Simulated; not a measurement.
## Ge: response to strain and stress

Start from Ge in the diamond structure (space group Fd-3m, No. 227; a = 5.7001 Å). Axes: x, y, z lie along the cube axes.

Atoms relax in every strained cell; under biaxial strain the out-of-plane vector relaxes, under stress the whole cell.

Calculations: PBE-D3(BJ), spin-orbit coupling left out.

Candidates:
(a) biaxial strain +2.41 %, plane normal [110]
(b) tensor shear ε_yz = −1.12 %
(c) isotropic strain −0.89 %
(d) strain tensor (xx, yy, zz, yz, xz, xy) = (+1.54, +0.79, +1.73, +0.50, −0.14, +1.75) %

Notes on the quantities. energy relative to the base: free energy F.

**Question.** Order them by energy relative to the base, lowest first.

**Answer.** (b) tensor shear ε_yz = −1.12 % (+2.0 meV/atom), (c) isotropic strain −0.89 % (+3.3 meV/atom), (a) biaxial strain +2.41 %, plane normal [110] (+11 meV/atom), (d) strain tensor (xx, yy, zz, yz, xz, xy) = (+1.54, +0.79, +1.73, +0.50, −0.14, +1.75) % (+12 meV/atom)

A biaxial case was relaxed in a doubled cell and then solved in the primitive one. Ge is a semiconductor, but PBE closes or nearly closes its gap. Cases (a) and (d) lie within about 1 meV/atom of each other, so their order is the least certain. Relaxations keep the symmetry of their start, so a distortion to a lower symmetry or another phase is not found. The base started in C2/m and relaxed to Fd-3m at this level.
